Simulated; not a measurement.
We look at the formation energy of the neutral 2 F_O in SnO2 (rutile, P4₂/mnm). Reaction: 16 SnO2 (rutile) + F2 (gas) → cell A + O2 (gas).

Cell A: a supercell of 48 sites of SnO2 (rutile, P4₂/mnm) with two times F on an O site (3 Sn at 2.14–2.19 Å); the closest two of these centres are 7.6 Å apart; partly filled levels (F on an O site is a shallow donor, and its extra electrons sit at the bottom of the conduction band) with PBE; spin state with PBE: run without spin, k-point mesh 3×3×4.
```yaml
crystal:
  lattice:
    - [9.65426, 0.00000, 0.00000]
    - [0.00000, 9.65426, 0.00000]
    - [0.00000, 0.00000, 6.47654]
  atoms:
    - { symbol: Sn, position: [0.25615, 0.24385, 0.25000] }
    - { symbol: Sn, position: [0.00043, 0.99957, 0.00000] }
    - { symbol: F, position: [0.09922, 0.40078, 0.25000] }
    - { symbol: O, position: [0.40229, 0.09771, 0.25000] }
    - { symbol: O, position: [0.34457, 0.34795, 0.00241] }
    - { symbol: O, position: [0.15205, 0.15543, 0.00241] }
    - { symbol: Sn, position: [0.24728, 0.25272, 0.75000] }
    - { symbol: Sn, position: [0.00043, 0.99957, 0.50000] }
    - { symbol: O, position: [0.09431, 0.40569, 0.75000] }
    - { symbol: O, position: [0.40402, 0.09598, 0.75000] }
    - { symbol: O, position: [0.34457, 0.34795, 0.49759] }
    - { symbol: O, position: [0.15205, 0.15543, 0.49759] }
    - { symbol: Sn, position: [0.25238, 0.75028, 0.25000] }
    - { symbol: Sn, position: [0.99452, 0.50548, 0.99404] }
    - { symbol: O, position: [0.09882, 0.90270, 0.25000] }
    - { symbol: O, position: [0.40451, 0.59716, 0.25000] }
    - { symbol: O, position: [0.35027, 0.84626, 0.99704] }
    - { symbol: O, position: [0.15374, 0.64973, 0.00296] }
    - { symbol: Sn, position: [0.24972, 0.74762, 0.75000] }
    - { symbol: Sn, position: [0.99452, 0.50548, 0.50596] }
    - { symbol: O, position: [0.09730, 0.90118, 0.75000] }
    - { symbol: O, position: [0.40284, 0.59549, 0.75000] }
    - { symbol: O, position: [0.35027, 0.84626, 0.50296] }
    - { symbol: O, position: [0.15374, 0.64973, 0.49704] }
    - { symbol: Sn, position: [0.74972, 0.24762, 0.25000] }
    - { symbol: Sn, position: [0.49452, 0.00548, 0.00596] }
    - { symbol: O, position: [0.59730, 0.40118, 0.25000] }
    - { symbol: O, position: [0.90284, 0.09549, 0.25000] }
    - { symbol: O, position: [0.85027, 0.34626, 0.00296] }
    - { symbol: O, position: [0.65374, 0.14973, 0.99704] }
    - { symbol: Sn, position: [0.75238, 0.25028, 0.75000] }
    - { symbol: Sn, position: [0.49452, 0.00548, 0.49404] }
    - { symbol: O, position: [0.59882, 0.40270, 0.75000] }
    - { symbol: O, position: [0.90451, 0.09716, 0.75000] }
    - { symbol: O, position: [0.85027, 0.34626, 0.49704] }
    - { symbol: O, position: [0.65374, 0.14973, 0.50296] }
    - { symbol: Sn, position: [0.74728, 0.75272, 0.25000] }
    - { symbol: Sn, position: [0.50043, 0.49957, 0.00000] }
    - { symbol: O, position: [0.59431, 0.90569, 0.25000] }
    - { symbol: O, position: [0.90402, 0.59598, 0.25000] }
    - { symbol: O, position: [0.84457, 0.84795, 0.99759] }
    - { symbol: O, position: [0.65205, 0.65543, 0.99759] }
    - { symbol: Sn, position: [0.75615, 0.74385, 0.75000] }
    - { symbol: Sn, position: [0.50043, 0.49957, 0.50000] }
    - { symbol: F, position: [0.59922, 0.90078, 0.75000] }
    - { symbol: O, position: [0.90229, 0.59771, 0.75000] }
    - { symbol: O, position: [0.84457, 0.84795, 0.50241] }
    - { symbol: O, position: [0.65205, 0.65543, 0.50241] }
```

Reference: SnO2 (rutile, P4₂/mnm), 48 atoms in the cell, a perfect crystal on lattice vectors that match the other cells', k-point mesh 3×3×4 on the run's own vectors.

Reference: an isolated O2 molecule (triplet) in a box of 11 × 11 × 13 Å.

Reference: an isolated F2 molecule (singlet) in a box of 11 × 11 × 13 Å.

Computed with an electronic-structure code (plane waves, PAW), the program's default PAW set, cutoff 420 eV, 500 eV for r2SCAN. The structures are at rest with PBE, within the held lattices; other levels are single points on them. HSE06 runs on coarser k-point meshes, mended by the PBE difference between the two meshes. Some cells are metallic or hold partly filled levels, where a hybrid on a coarse mesh is less sure. Neutral cells; Fermi-Dirac smearing of at most 0.05 eV in the solids, energies taken to zero width. The lattices are those relaxed with PBE, so at other levels the solids can be strained, which adds to the spread. Larger cells are relaxed from a start prepared with the learned potential CHGNet, on a coarser mesh till forces fall under 0.03 eV/Å, which some starts already meet. A dispersion term (D3(BJ), or D4 for r2SCAN) was computed beside these levels and is taken off wherever the name lacks it. No zero-point or thermal terms. Cells are local rest points, mostly with their start's symmetry. Spin-orbit coupling is left out. Values are for these cell sizes: two donors in 48 sites is very heavy doping, so the extra electrons fill the conduction band well above its edge, which raises the formation energy over that of dilute F on O sites. Mesh and cell size may move defect energies by 0.1 eV or more. The value holds for the reservoirs listed; other chemical potentials shift it.

Q: What value does r2SCAN give?

A: 0.47 eV, for 16 SnO2 (rutile) + F2 (gas) → cell A + O2 (gas).

Q: What do the other levels give, and how wide is the spread?

A: 
| Level | value (eV) | less r2SCAN |
|---|---|---|
| HSE06 | 0.65 | 0.18 |

The levels span 0.18 eV, from r2SCAN (0.47) to HSE06 (0.65).

The program is a quantum-chemistry and plane-wave code.
